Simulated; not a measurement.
ZnS: response to strain

Take ZnS in the zinc blende structure (space group F-43m, No. 216; a = 5.389 Å) as the base. Axes: x, y, z lie along the cube axes.

Strains are applied to the cell and any free atomic positions relax; under biaxial strain the out-of-plane vector relaxes too.

Computed with r2SCAN (plane waves to 500 eV, PAW, without spin-orbit coupling).

Candidates:
(a) biaxial strain +2.00 %, plane normal [001], relaxed out of plane
(b) biaxial strain +1.00 %, plane normal [001], relaxed out of plane
(c) biaxial strain +3.00 %, plane normal [001], relaxed out of plane

Notes on the quantities. in-plane stress: mean in-plane stress (compression positive).

### Question
Order them by in-plane stress, lowest first.

### Answer
(c) biaxial strain +3.00 %, plane normal [001], relaxed out of plane (-2.6 GPa), (a) biaxial strain +2.00 %, plane normal [001], relaxed out of plane (-1.8 GPa), (b) biaxial strain +1.00 %, plane normal [001], relaxed out of plane (-0.9 GPa)

Whether these cells are dynamically stable was not tested.

The program is a quantum-chemistry and plane-wave code.
